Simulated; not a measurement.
Consider the surface energy of the Mo(110) slab, the mean of its two faces. Reaction: 11 Mo (bcc) → cell A.

A: a slab of Mo (bcc, Im-3m) cut along (110), 11 atoms, oblique cell of 3.16 × 2.74 Å (7.1 Å²), symmetry Cmmm, 22.2 Å thick under 16 Å of vacuum, in-plane vectors held at the crystal's; planes from bottom to top: Mo × 11; all atoms within 0.5 Å of the crystal's sites, so no reconstruction; spin state with PBE: run without spin.

The program with PAW potentials; structures come from PBE relaxations, nuclei static, no net charge. The program runs with its PAW set soft_1. Other levels take these structures. The lattices are those relaxed with PBE, so at other levels the solids can be strained, which can shift their values. A dispersion term was computed only with PBE (D3(BJ)) and r2SCAN (D4), and is taken off here.

Measured surface energy, not of this face alone: 2.90 J/m² (average face, approximate extrapolation to 0 K; as tabulated in arXiv:mtrl-th/9602003). It is no value for one ideal face, so it sets the scale and ranks no level.

**Question.** What do the levels (PBE, LDA, PBEsol, RPBE, r2SCAN) give beside the measured value?

**Answer.** 
```json
[
 {"Functional": "PBE", "computed (J/m²)": "2.82", "computed less measured": "-0.08"},
 {"Functional": "LDA", "computed (J/m²)": "3.22", "computed less measured": "0.32"},
 {"Functional": "PBEsol", "computed (J/m²)": "3.13", "computed less measured": "0.23"},
 {"Functional": "RPBE", "computed (J/m²)": "2.64", "computed less measured": "-0.26"},
 {"Functional": "r2SCAN", "computed (J/m²)": "3.03", "computed less measured": "0.13"}
]
```

The levels span 0.58 J/m², from RPBE (2.64) to LDA (3.22).
